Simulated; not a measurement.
Start from Ca(OH)$_{2}$ (space group P-3m1, No. 164; a = 3.6233 Å, c = 5.0011 Å; layered).

(Cell as relaxed with PBE.)

Levels (PAW): PBE (420 eV, scalar-relativistic without spin-orbit coupling); PBEsol (420 eV, without spin-orbit coupling).

Each level relaxes its own structure.

```json
[
 {"base": "volume per atom", "PBE": "11.37 Å³", "PBEsol": "10.47 Å³"},
 {"base": "lattice parameter a", "PBE": "3.623 Å", "PBEsol": "3.561 Å"},
 {"base": "band gap", "PBE": "4.09 eV", "PBEsol": "4.19 eV"}
]
```

Perturbation: a negative pressure, −1 GPa.

| quantity | PBE | PBEsol |
|---|---|---|
| shift of the gap caused by the change | -0.27 eV | -0.12 eV |
| valence-band top at Γ (three highest levels, from the VBM) | 0.00, 0.00, -0.99 eV | 0.00, 0.00, -1.16 eV |
| mean gap deformation potential ΔEg/Δln V | -3.3 eV | -3.7 eV |
| lattice parameter a | 3.652 Å | 3.582 Å |

PBE's shift of the gap caused by the change lies 0.15 eV below PBEsol's; PBE's mean gap deformation potential ΔEg/Δln V lies 0.4 eV above PBEsol's; PBE's lattice parameter a lies 0.070 Å above PBEsol's (1.9 %). The two levels end in clearly different cell shapes (a soft spacing or a collapse), which may drive these differences. Neither level is exact; PBEsol is the comparison here, not a measurement.

Load acts through the strain it causes; cell and atoms are relaxed under it. No phonon test of stability was made. No dispersion term is included, though the crystal is made of layers, chains or molecules, so its spacings can come out too wide.
